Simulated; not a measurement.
(Ca,Pb)TiO3: Ca₃PbTi₄O₁₂

A 20-atom cell of (Ca,Pb)TiO3 started in the perovskite structure, site fractions Ca 0.750, Pb 0.250, short-range order -0.33 among the nearest mixed sites (0 is random, a negative value favours unlike neighbours), space group P1 at the end.

These are PBE (plane waves to 420 eV, PAW) values and carry that method's errors. Spin–orbit coupling is left out; the runs are not spin-polarised; with elements this heavy it can move edges by tenths of an eV. Its k-point mesh 4×4×3, Fermi–Dirac width 0.01 eV.

- volume per atom = 11.83 Å³
- Ca–Ti bonds (within 1.22 times the sum of covalent radii) = 3.376 Å on average, from 3.159 to 3.569 (24)
- Ca–O bonds (within 1.22 times the sum of covalent radii) = 2.554 Å on average, from 2.312 to 2.809 (24)
- O–Ti bonds (within 1.22 times the sum of covalent radii) = 1.992 Å on average, from 1.847 to 2.206 (24)
- Pb–Ti bonds (within 1.22 times the sum of covalent radii) = 3.390 Å on average, from 3.315 to 3.502 (8)
- check of the structure type = not passed: over a tenth of the atoms count other neighbours than the ideal type within 1.2 times their shortest bond (scaled by covalent radii), so no mixing enthalpy is given
- PBE gap over the mesh and listed points off it = 1.90 eV

```
CELL_PARAMETERS angstrom
      3.96033     3.88155    -0.00111
     -3.93592     3.85546     0.00119
     -0.00207     0.00009     7.74661
ATOMIC_POSITIONS crystal
  Ca 0.02525 0.01187 0.00207
  Ca 0.95376 0.01987 0.50200
  Ca 0.54155 0.51212 0.00227
  Pb 0.47995 0.50480 0.50193
  Ti 0.48577 0.01501 0.25025
  Ti 0.48656 0.01513 0.75269
  Ti 0.99837 0.52091 0.24886
  Ti 0.99924 0.51908 0.75942
  O  0.48005 0.07085 0.00144
  O  0.52927 0.94467 0.50143
  O  0.99639 0.42982 0.00079
  O  0.00849 0.57003 0.50029
  O  0.29611 0.70627 0.21188
  O  0.29605 0.70628 0.79028
  O  0.72695 0.27383 0.27327
  O  0.72765 0.27245 0.72865
  O  0.21383 0.19643 0.28570
  O  0.21436 0.19697 0.71715
  O  0.79539 0.77693 0.20845
  O  0.79528 0.77613 0.79402
```
